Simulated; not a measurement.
ZnSe under load (space group I-4m2), r2SCAN with spin-orbit coupling, rigid bands. Condition of this run: biaxial stress xx = yy = -2 GPa (compression positive) (the target of the relaxation). Band gap 1.56 eV, N_c = 1.14e18 cm⁻³ and N_v = 7.91e18 cm⁻³ at 300 K, conductivity masses along x (a = (0.00, 2.91, 2.74) Å; b = (2.91, 0.00, 2.74) Å; c = (2.91, 2.91, 0.00) Å) of 0.129 mₑ (electrons) and 0.672 mₑ (holes). Take k_BT = 0.02585 eV.

What built-in voltage has an abrupt junction with N_A = 1e17 and N_D = 1e17 cm⁻³, all dopants ionised?

V_bi = E_g/e − (k_BT/e) ln(N_c N_v/(N_A N_D)) = 1.56 − 0.02585 × 6.80 = 1.38 V, for the computed gap.

What thermal injection velocity √(2k_BT/πm) limits a ballistic channel along the direction named?

1.50e7 cm/s for electrons and 6.56e6 cm/s for holes, a ratio of √(m_h/m_e) = 2.28, for dilute carriers.

Find the intrinsic carrier density and the intrinsic Fermi level.

n_i = √(N_c N_v) exp(−E_g/2k_BT) = 3.00e18 × exp(−30.17) = 2.4e5 cm⁻³. The level lies (k_BT/2) ln(N_v/N_c) = 25 meV from mid-gap (positive towards the conduction band). Each 0.1 eV added to the gap lowers n_i by a factor of 6.9.

Rigid bands with the computed gap; masses take one relaxation time for all states.
